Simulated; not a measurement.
Start from ZrS2 in the CdI2 type structure (space group P-3m1, No. 164; layered, stacked along the Cartesian z axis).

```yaml
crystal:
  lattice:
    - [3.57807, 0.00000, 0.00000]
    - [-1.78903, 3.09870, 0.00000]
    - [0.00000, 0.00000, 5.53982]
  atoms:
    - { symbol: Zr, position: [0.00000, 0.00000, 0.00000] }
    - { symbol: S, position: [0.33333, 0.66667, 0.26475] }
    - { symbol: S, position: [0.66667, 0.33333, 0.73525] }
```

Cartesian axes are those of the cell as printed.

Levels (PAW): PBEsol-D3(BJ) (420 eV, no spin-orbit coupling); HSE06 (420 eV, without spin-orbit coupling).

Its gap is 0.29 eV with PBEsol-D3(BJ) and 1.09 eV with HSE06.

Modification: uniaxial strain ε_yy = −2.11 %, all other strain components held at zero, atoms relaxed at fixed cell.

With PBEsol-D3(BJ) the gap becomes 0.15 eV.

Q: If the HSE06 correction stayed the same, what would the HSE06 gap be, and what does the HSE06 run give?

A: A rigid correction of +0.80 eV gives 0.95 eV. The HSE06 run gives 0.92 eV, so the two effects roughly add.

Single points use the geometry relaxed with PBEsol-D3(BJ). The hybrid gap comes from the SCF mesh plus the semilocal run's edge points and a few special points and is an upper bound. Whether these cells are dynamically stable was not tested. The zero or small gap of ZrS2 can change with the level of theory.
